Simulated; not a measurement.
System: pyrite PtAs2. Method: Hartree–Fock (plane waves, PAW).

Input file:

Input:
```yaml
crystal:
  lattice:
    - [5.967, 0.0, 0.0]
    - [0.0, 5.967, 0.0]
    - [0.0, 0.0, 5.967]
  atoms:
    - { symbol: As, position: [0.6169562149, 0.8830437851, 0.1169562149] }
    - { symbol: As, position: [0.1169562149, 0.6169562149, 0.8830437851] }
    - { symbol: As, position: [0.6169562149, 0.6169562149, 0.6169562149] }
    - { symbol: As, position: [0.3830437851, 0.3830437851, 0.3830437851] }
    - { symbol: As, position: [0.8830437851, 0.1169562149, 0.6169562149] }
    - { symbol: As, position: [0.8830437851, 0.3830437851, 0.1169562149] }
    - { symbol: As, position: [0.1169562149, 0.8830437851, 0.3830437851] }
    - { symbol: As, position: [0.3830437851, 0.1169562149, 0.8830437851] }
    - { symbol: Pt, position: [0.0, 0.5, 0.5] }
    - { symbol: Pt, position: [0.5, 0.0, 0.5] }
    - { symbol: Pt, position: [0.0, 0.0, 0.0] }
    - { symbol: Pt, position: [0.5, 0.5, 0.0] }
basis:
  ecutwfc: 460
  ecutrho_ratio: 4
  xc_grid: 2
kpoints:
  mp_grid: { grid: [4, 4, 4] }
  band_path: { path: [[0, 0, 0], [0.357143, 0.357143, 0]], npoints: 1 }
hamiltonian:
  xc: hf
  dispersion: none
  pseudopotentials: { kind: paw }
scf:
  occupations: { method: fermi_dirac, width: 0.01 }
  convergence: { dr2_threshold: 0.0000000012 }
output:
  forces: true
  stress: true
  eigenvalues: true
  write_bands: true
```

Question: How many irreducible k-points, plane waves at Γ does the program set up, and what pressure does the run end with?

Answer: 11 irreducible k-points, 4729 plane waves at Γ; P = 4.19 GPa, so the cell is compressed on average and its volume would grow at this level.

Output (set-up and result lines):

```
WARN output.stress: scf.exx.energy_threshold = 1e-6 eV is looser than the 1.2e-7 eV advised for a stress under a hybrid functional (1e-8 eV for each atom of …
Crystal: 12 atoms, lattice volume = 212.456 Å³
Basis set: ecut = 460 eV, 4729 PW (Γ), exchange–correlation on 90×90×90 points (8 copies of the dense FFT grid, shifted against one another)
Bands: 116, of which v1, the nominal top of the filled ones, is band 96 counted from 1 (95 counted from 0)
Symmetry: 24 space group operations
Space group: Pa-3 (ITA 205), of the structure as read, at distance tolerance 6.0e-5 Å
k-points: 11 of 64
Functional: x = pbe(κ = 0.804, μ = 0.2195149727645171), c = none, warm-up for x = 0 pbe(κ = 0.804, μ = 0.2195149727645171) + 1 exact, c = none
SCF iter   1: F=—  HF=-88069.090118 eV  |F-HF|=—  |Δ(HF+E_count)|=         —  Δρ=2.46e-2  dr2=1.67e0
SCF iter   2: F=—  HF=-88068.723390 eV  |F-HF|=—  |Δ(HF+E_count)|=   3.67e-1  Δρ=5.83e-3  dr2=1.19e-1
  ...
Crystal: 12 atoms, lattice volume = 212.456 Å³
Initial density: handed on by an earlier stage of this run
Functional: x = 0 pbe(κ = 0.804, μ = 0.2195149727645171) + 1 exact, c = none
Crystal: 12 atoms, lattice volume = 212.456 Å³
  ...
Crystal: 12 atoms, lattice volume = 212.456 Å³
SCF 6 converged in 6 iterations: F = -88104.996476 eV  dr2 = 8.58e-13
Crystal: 12 atoms, lattice volume = 212.456 Å³
SCF 7 converged in 4 iterations: F = -88104.996477 eV  dr2 = 6.00e-13
Crystal: 12 atoms, lattice volume = 212.456 Å³
SCF iter   1: F=—  HF=-88104.996477 eV  |F-HF|=—  |Δ(HF+E_count)|=         —  Δρ=3.44e-8  dr2=2.51e-12
SCF iter   2: F=-88104.996477 eV  HF=-88104.996477 eV  |F-HF|=0.00e0  |Δ(HF+E_count)|=   8.89e-9  Δρ=2.59e-8  dr2=6.99e-13
SCF 8 converged in 2 iterations: F = -88104.996477 eV  dr2 = 6.99e-13
Free energy (F): -88104.996477 eV
Internal energy: -88104.996477 eV  (E = F + TS)
E sigma→0 (E₀):  -88104.996477 eV
Fermi energy:    16.628132 eV
--- Stress (GPa, compression-positive) ---
        4.189191      -0.000000       0.000000
       -0.000000       4.189191       0.000000
        0.000000       0.000000       4.189191
  P = ⅓ Tr σ = 4.1892 GPa (41.892 kbar)
```

The PAW data were made under PBE.

Note: cell and atoms aren't relaxed at this level (pressure 4.2 GPa).
